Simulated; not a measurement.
The reference is a 10-atom supercell of LiTaO3 (space group R3c, No. 161; a = 5.1910 Å, c = 13.9143 Å (hexagonal axes)) at its relaxed geometry.

Computed with PBE/PAW, no spin-orbit coupling, earlier PAW set.

Before the change:

- Pressure: 0.0 GPa

The change: a neutral O interstitial (started 1.83 Å from the nearest host atom), atoms relaxed at fixed cell, starting from a slightly rattled geometry.

Question: What happens to the pressure?

Answer: The pressure goes from zero to 7.5 GPa.

Question: Estimate the effect on the final site of the added atom.

Answer: The final site of the added atom is 1 Li at 1.89 Å and 1 Ta at 2.02 Å (linear).

Question: Predict the new largest displacement of a host atom from its site in the perfect cell.

Answer: The largest displacement of a host atom from its site in the perfect cell is 0.27 Å.

The magnetic state is the one reached from the starting moments; the real material's order can differ, and small cells can't hold many antiferromagnetic ones. In so small a cell the defect repeats every few ångströms: this is an ordered compound, not a dilute defect. The defect cell is spin-polarised and ends with 2.0 μB, with the added O on the threefold axis between Li and Ta. This is a local minimum: neutral O interstitials in oxides often pair with a host O into a peroxide group without a moment, which may lie lower and would give other values.
